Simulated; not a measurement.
Si (R-3m), r2SCAN with spin-orbit coupling, rigid bands: Condition of this run: uniaxial stress along [111] of 5.4 GPa (compression positive) (the target of the relaxation). band gap 0.40 eV, N_c = 5.69e19 cm⁻³ and N_v = 4.63e18 cm⁻³ at 300 K, direction-averaged conductivity masses of 0.303 mₑ (electrons) and 0.265 mₑ (holes); under this stress the masses along and across [111] differ severalfold for both carriers. Take k_BT = 0.02585 eV.

Q: Find the intrinsic carrier density and the intrinsic Fermi level.

A: n_i = √(N_c N_v) exp(−E_g/2k_BT) = 1.62e19 × exp(−7.74) = 7.1e15 cm⁻³. The level lies (k_BT/2) ln(N_v/N_c) = -32 meV from mid-gap (positive towards the conduction band). Each 0.1 eV added to the gap lowers n_i by a factor of 6.9.

Q: What thermal injection velocity √(2k_BT/πm) limits a ballistic channel?

A: 9.77e6 cm/s for electrons and 1.05e7 cm/s for holes, a ratio of √(m_h/m_e) = 0.935, for dilute carriers and the direction-averaged masses; a real channel's value depends on its direction to the stress axis.

Q: What built-in voltage has an abrupt junction with N_A = 1e16 and N_D = 1e18 cm⁻³, all dopants ionised?

A: V_bi = E_g/e − (k_BT/e) ln(N_c N_v/(N_A N_D)) = 0.40 − 0.02585 × 10.18 = 0.14 V. This takes the majority carriers as equal to the doping, which is only rough on the p side, where n_i is close to N_A. With n_i well below both dopings, V_bi follows the gap one for one.

Rigid, parabolic bands with the computed gap, which r2SCAN puts too low in silicon, so that n_i comes out far too high and V_bi too low; masses take one relaxation time for all states. Geometry: cell and atoms relaxed with PBEsol.
